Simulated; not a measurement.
## CaS: band gap against strain

CaS (rock salt, Fm-3m, 22.345 Å³/atom at rest, cube axes along x, y and z) under an equal strain ε along all three axes. PBEsol in a plane-wave DFT program (PAW, default set), 420 eV, 10×10×10 Γ-centred mesh, Fermi-Dirac smearing 0.05 eV; ions are relaxed within the symmetry of each cell. Gaps are the smallest over the k-mesh and a band path, without spin-orbit coupling; in all rows the valence edge lies at Γ and the conduction edge at about 1.1 Å⁻¹ from Γ.

Here s stands for strain and Eg for gap.

```
strain (%)  gap (eV)
----------  --------
-3.00              ?
-1.50           2.03
-1.00           2.08
-0.50           2.12
0.00            2.16
0.50            2.20
1.00            2.23
1.50            2.27
```

Q: Fit Eg against s with a straight line, and predict the withheld value at s = -3.00.

A: Means: s 0, Eg 2.156. About the means, the sum of products is 0.55000 and the sum of squares of s is 7.0000; the slope is their ratio. Least squares gives Eg = 2.156 + 0.0786·s. Residuals (row less fit): -0.008, 0.003, 0.003, 0.004, 0.005, -0.005, -0.004; standard error 0.006 (degrees of freedom: 5). Over these rows the gap moves by 7.9 ± 0.2 eV per unit strain, or 2.6 eV per unit of ln V. At the withheld row, Eg = 2.156 + 0.0786 × (-3.0) = 1.920 eV. The calculation gives 1.89 eV, 0.030 eV below the prediction (7.9 % of the range of Eg with the withheld row included). The row lies outside the fitted rows, so this is an extrapolation. The residuals are negative at both ends and positive between, a sign that the gap curves downwards.

One order more, fitted to all 13 runs of the series, follows each within 0.01, so the miss is the next term of a smooth law. Other structures, which can take over under pressure, weren't tried. Rows are the converged runs of the series near zero and its far end; series whose fitted rows scatter by over a few per cent of the range, as at a crossing or softening among them, aren't shown in this form. Most that stay on the fit to the last digits aren't either.
